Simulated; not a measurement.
Levels about the gap of amorphous Si24O47H2 (73 atoms in a cell of 1085 Å³, 2.19 g/cm³; zone centre alone, so wide bands show as single levels with stretches between that a denser mesh fills), at the geometry that PBE relaxed, where it gives -0.2 GPa on a denser mesh. The participation number counts the atoms over which a state spreads; weights are charges in smoothed Voronoi cells. The levels come from a single point, so bond lengths are those of that geometry. Method of the levels: PBE, scalar-relativistic without spin-orbit coupling. Sampling: the zone centre alone; Fermi-Dirac width 0.02 eV; no spin polarisation. The usual formal charges leave 4 electrons over, so the level spacing at the Fermi energy parts defect or band states and needn't be the band gap. At PBE the levels at the filled edge of the gap are localised (band-tail or defect states), and the nearest spread-out levels lie 5.3 eV apart at the zone centre.

Preparation: random packing, a CHGNet melt and quench, and a DFT relaxation. O atoms were pushed apart under 1.9 Å during the dynamics, to hinder bonds among them. The hot cell started wider than the set density and was brought back towards it in steps. It is the lowest in DFT energy of 2 quenches. It is a model cell: composition and starting density were chosen by hand, and all elements were melted together. No dispersion term was used. Its density started from a set value of 2.19 and ended at 2.19 g/cm³. The quench (nominally 800 K/ps over its main leg) was far faster than any real one, so the model tends to hold more defects than a real film. Values belong to this one cell and scatter from quench to quench. The volume was held where the preparation left it and the shape relaxed, at a PBE pressure of -0.2 GPa (tension). Stress components on the final sampling reach 1.1 GPa. On a 2×2×2 Γ-centred mesh force components of up to 0.21 eV/Å stay, since the relaxation ran on the zone centre alone. Cycles of charging lowered its energy after that relaxation.

```csv
"E - E(highest filled), eV",filling,participation number,largest on,weight O,weight Si,weight H
-3.49,filled,8.7,"O, 2 neighbours",0.96,0.04,0.00
-3.43,filled,9.5,"O, 2 neighbours",0.94,0.06,0.00
-3.41,filled,14.1,"O, 2 neighbours",0.95,0.05,0.00
-3.15,filled,4.3,"O, 2 neighbours",0.94,0.06,0.00
-2.96,filled,4.3,"O, 2 neighbours",0.94,0.06,0.00
-2.50,filled,3.5,"O, 2 neighbours",0.95,0.05,0.00
0.00,filled,2.6,"Si, 3 neighbours",0.35,0.65,0.00
1.67,empty,29.3,"Si, 4 neighbours",0.56,0.40,0.04
2.53,empty,23.0,"Si, 4 neighbours",0.57,0.37,0.06
2.90,empty,31.1,"Si, 4 neighbours",0.56,0.41,0.03
3.29,empty,20.1,"Si, 4 neighbours",0.51,0.40,0.09
3.43,empty,46.3,"O, 2 neighbours",0.60,0.37,0.02
3.56,empty,39.1,"Si, 4 neighbours",0.58,0.39,0.04
3.70,empty,35.3,"Si, 4 neighbours",0.59,0.39,0.02
```

Most localised among these is the filled level at +0.00 eV, on a Si atom, which has 3 neighbours (O 1.72 Å, O 1.78 Å, O 1.82 Å).
